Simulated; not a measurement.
Results of PBE-D3(BJ) (PAW) for L1₂ (Cu3Au-type) Pd₃Fe.

Run with plane-wave cutoff 520 eV, 14×14×14 k mesh, Fermi–Dirac smearing 0.05 eV, spin-polarised with parallel moments, scalar-relativistic PAW data made under PBE.

Properties against volume:

```tsv
V (Å³/atom)	P (GPa)	moment (μB per cell of 4 atoms)
13.334	13.76	4.22
13.617	8.59	4.23
13.901	4.02	4.25
14.185	-0.01	4.26
14.468	-3.58	4.27
14.752	-6.72	4.29
15.036	-9.50	4.30
```

The program is a code for electronic structure.
